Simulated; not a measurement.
System: spinel CdAl2O4. Method: HSE06 (PAW).

Settings: plane-wave cutoff 460 eV, 6×6×6 k mesh, Fermi–Dirac smearing 0.01 eV, scalar-relativistic PAW data made under PBE.

Cell (relaxed at this level):

```yaml
crystal:
  lattice:
    - [0.00000, 4.18359, 4.18359]
    - [4.18359, 0.00000, 4.18359]
    - [4.18359, 4.18359, 0.00000]
  atoms:
    - { symbol: Al, position: [0.62500, 0.12500, 0.62500] }
    - { symbol: Al, position: [0.12500, 0.62500, 0.62500] }
    - { symbol: Al, position: [0.62500, 0.62500, 0.12500] }
    - { symbol: Al, position: [0.62500, 0.62500, 0.62500] }
    - { symbol: Cd, position: [0.00000, 0.00000, 0.00000] }
    - { symbol: Cd, position: [0.25000, 0.25000, 0.25000] }
    - { symbol: O, position: [0.39507, 0.81478, 0.39507] }
    - { symbol: O, position: [0.43522, 0.85493, 0.85493] }
    - { symbol: O, position: [0.39507, 0.39507, 0.81478] }
    - { symbol: O, position: [0.85493, 0.43522, 0.85493] }
    - { symbol: O, position: [0.39507, 0.39507, 0.39507] }
    - { symbol: O, position: [0.85493, 0.85493, 0.85493] }
    - { symbol: O, position: [0.81478, 0.39507, 0.39507] }
    - { symbol: O, position: [0.85493, 0.85493, 0.43522] }
```

Task: What does this level give for the band gap?

Result: 
band gap: 4.50 eV

Spin–orbit coupling is not included.

The program is a quantum-chemistry and plane-wave code.
